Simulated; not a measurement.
Consider the energy of configuration A over configuration B. The value is E(A) − E(B).

Cell A: a layer of C (graphite, P6₃/mmc), 78 atoms, hexagonal cell of 12.32 Å (131.6 Å²), symmetry P1 within 0.02 Å, 6.7 Å thick under 15 Å of vacuum, in-plane vectors held at the crystal's; planes from bottom to top: C50 | C4H8 | H4 | Si2 | C2H7N; added, foreign or displaced atoms, above the top plane: C6H19NSi2 with no bond to the solid, its shortest C···C distance to the sheet 3.60 Å (H atoms lie nearer); spin state with PBE: run without spin, k-point mesh 2×2×1.
```
CELL_PARAMETERS angstrom
     12.32481     0.00000     0.00000
      6.16240    10.67360     0.00000
      0.00000     0.00000    21.95960
ATOMIC_POSITIONS crystal
  C  0.78099 0.80161 0.35782
  C  0.84767 0.86828 0.35779
  C  0.78098 0.00163 0.35752
  C  0.84766 0.06829 0.35738
  C  0.78100 0.20162 0.35684
  C  0.84764 0.26831 0.35689
  C  0.78099 0.40161 0.35643
  C  0.84765 0.46826 0.35710
  C  0.78098 0.60160 0.35731
  C  0.84766 0.66827 0.35774
  C  0.98101 0.80160 0.35761
  C  0.04767 0.86827 0.35749
  C  0.98099 0.00161 0.35759
  C  0.04766 0.06828 0.35766
  C  0.98097 0.20162 0.35751
  C  0.04766 0.26827 0.35768
  C  0.98099 0.40161 0.35756
  C  0.04767 0.46827 0.35758
  C  0.98101 0.60161 0.35764
  C  0.04770 0.66826 0.35738
  C  0.18101 0.80159 0.35703
  C  0.24769 0.86824 0.35715
  C  0.18101 0.00159 0.35765
  C  0.24767 0.06826 0.35775
  C  0.18101 0.20160 0.35778
  C  0.24768 0.26828 0.35747
  C  0.18102 0.40162 0.35725
  C  0.24767 0.46828 0.35655
  C  0.18100 0.60160 0.35666
  C  0.24764 0.66828 0.35640
  C  0.38101 0.80158 0.35671
  C  0.44766 0.86825 0.35729
  C  0.38101 0.00159 0.35765
  C  0.44767 0.06827 0.35754
  C  0.38102 0.20161 0.35715
  C  0.44767 0.26827 0.35637
  C  0.38099 0.40158 0.35613
  C  0.44765 0.46826 0.35584
  C  0.38099 0.60162 0.35584
  C  0.44768 0.66828 0.35588
  C  0.58099 0.80160 0.35737
  C  0.64766 0.86828 0.35773
  C  0.58100 0.00162 0.35756
  C  0.64765 0.06830 0.35720
  C  0.58098 0.20160 0.35641
  C  0.64766 0.26826 0.35624
  C  0.58100 0.40162 0.35584
  C  0.64767 0.46830 0.35585
  C  0.58100 0.60160 0.35600
  C  0.64765 0.66826 0.35691
  H  0.55127 0.28448 0.48025
  H  0.44740 0.64340 0.48083
  H  0.44959 0.22662 0.49856
  H  0.55184 0.69909 0.49683
  H  0.68478 0.36852 0.48007
  H  0.31732 0.55530 0.47875
  C  0.50688 0.26332 0.51822
  C  0.49423 0.66406 0.51781
  H  0.77867 0.43592 0.49744
  H  0.58188 0.18859 0.54539
  H  0.22170 0.49107 0.49833
  H  0.42114 0.73985 0.54531
  C  0.72168 0.39938 0.51764
  C  0.27992 0.52737 0.51727
  H  0.78370 0.31631 0.54485
  Si 0.40909 0.40621 0.56616
  Si 0.59205 0.52158 0.56598
  H  0.21900 0.61220 0.54363
  H  0.28054 0.32630 0.61528
  H  0.72071 0.60177 0.61469
  N  0.50039 0.46419 0.59729
  C  0.33942 0.36383 0.63181
  C  0.66146 0.56482 0.63142
  H  0.50094 0.46365 0.64364
  H  0.41267 0.29193 0.66091
  H  0.58808 0.63740 0.66019
  H  0.72020 0.48320 0.66024
  H  0.28027 0.44596 0.66026
```

Cell B: a layer of C (graphite, P6₃/mmc), 78 atoms, hexagonal cell of 12.32 Å (131.6 Å²), symmetry P1 within 0.02 Å, 7.0 Å thick under 15 Å of vacuum, in-plane vectors held at the crystal's; planes from bottom to top: C50 | C4H13NSi2 | C2H6, its two faces unlike (dipole correction applied); added, foreign or displaced atoms, above the top plane: C6H19NSi2 with no bond to the solid, its shortest C···C distance to the sheet 3.53 Å (H atoms lie nearer); spin state with PBE: run without spin, k-point mesh 2×2×1.
```xyz
78
Lattice="12.3248 0.0000 0.0000 6.1624 10.6736 0.0000 0.0000 0.0000 22.0433" Properties=species:S:1:pos:R:3 pbc="T T T"
C     14.9803     8.8611     7.9002
C     16.2128     9.5727     7.9009
C     10.0503     0.3224     7.9010
C     11.2828     1.0339     7.8967
C     11.2828     2.4572     7.8847
C     12.5154     3.1690     7.8782
C     12.5153     4.5920     7.8705
C     13.7477     5.3032     7.8794
C     13.7479     6.7263     7.8885
C     14.9804     7.4379     7.8931
C      5.1204     8.8611     7.8946
C      6.3528     9.5727     7.8980
C     12.5153     0.3224     7.8987
C      1.4230     1.0340     7.8950
C     13.7478     2.4572     7.8860
C      2.6556     3.1686     7.8811
C      2.6555     4.5917     7.8795
C      3.8880     5.3033     7.8772
C      3.8881     6.7264     7.8839
C      5.1203     7.4381     7.8817
C      7.5853     8.8612     7.8962
C      8.8178     9.5728     7.8996
C      2.6555     0.3224     7.8970
C      3.8880     1.0340     7.8894
C      3.8880     2.4570     7.8783
C      5.1202     3.1683     7.8657
C      5.1203     4.5914     7.8671
C      6.3528     5.3029     7.8673
C      6.3528     6.7264     7.8734
C      7.5851     7.4381     7.8859
C     10.0504     8.8612     7.8983
C     11.2829     9.5728     7.8980
C      5.1205     0.3224     7.8918
C      6.3529     1.0338     7.8854
C      6.3529     2.4567     7.8695
C      7.5852     3.1682     7.8738
C      7.5851     4.5911     7.8724
C      8.8179     5.3030     7.8777
C      8.8178     6.7265     7.8863
C     10.0506     7.4380     7.8915
C     12.5154     8.8611     7.8985
C     13.7479     9.5728     7.9009
C      7.5853     0.3224     7.8964
C      8.8178     1.0340     7.8963
C      8.8177     2.4571     7.8855
C     10.0502     3.1687     7.8794
C     10.0507     4.5918     7.8713
C     11.2830     5.3033     7.8687
C     11.2829     6.7262     7.8831
C     12.5154     7.4379     7.8916
H      5.9493     6.4225    10.4701
H     11.4045     5.5834    11.0336
H     11.2328     3.9370    10.3854
H      6.2461     7.2485    12.0127
H      8.6107     5.4029    10.8499
C     11.3191     4.5227    11.3084
C      5.8534     6.3280    11.5597
N      8.4451     4.9443    11.7436
H     12.2581     4.2305    11.7990
H      4.7806     6.2655    11.7907
H      6.0191     3.2429    10.4098
Si     9.8613     4.2090    12.4512
Si     6.7661     4.8157    12.2012
H     10.4007     6.0317    14.0608
C      5.9633     3.2609    11.5051
C     10.2447     4.9469    14.1390
H      9.4163     1.8874    11.6627
H      4.9027     3.1942    11.7882
H      7.0631     5.6345    14.5482
H     11.1597     4.5024    14.5565
C      9.6107     2.3515    12.6400
C      6.6386     4.7386    14.0763
H      6.4699     2.3590    11.8764
H      9.4329     4.7769    14.8580
H     10.4984     1.8709    13.0752
H      5.5828     4.6655    14.3741
H      8.7574     2.1215    13.2940
H      7.1543     3.8603    14.4887
```

Plane-wave PAW calculations with the program, its PAW set soft_1, cutoff 420 eV, 500 eV for r2SCAN. The structures are at rest with PBE+D3(BJ), within the held lattices; other levels are single points on them. Neutral cells; Fermi-Dirac smearing of at most 0.05 eV in the solids, energies taken to zero width. The lattices are those relaxed with PBE+D3(BJ), so at other levels the solids can be strained, which adds to the spread. Larger cells are relaxed from a start prepared with the learned potential CHGNet till forces fall under 0.03 eV/Å, which some starts already meet. A dispersion term (D3(BJ), or D4 for r2SCAN) was computed beside these levels and is taken off wherever the name lacks it. Space groups of crystals are read within 0.01 Å. Static lattices, no vibrational contributions. No structure search was made; lower ones may exist. No correction for cell size.

Question: Predict the value from r2SCAN.

Answer: -0.02 eV for A less B, too close to call.

Question: How does the value move with the functional?

Answer: 
| Level | value (eV) | less r2SCAN |
|---|---|---|
| PBE | 0.01 | 0.03 |
| PBE+D3(BJ) | -0.02 | 0.00 |
| r2SCAN+D4 | -0.03 | -0.01 |

The levels shown span only 0.04 eV, too little to tell them apart.
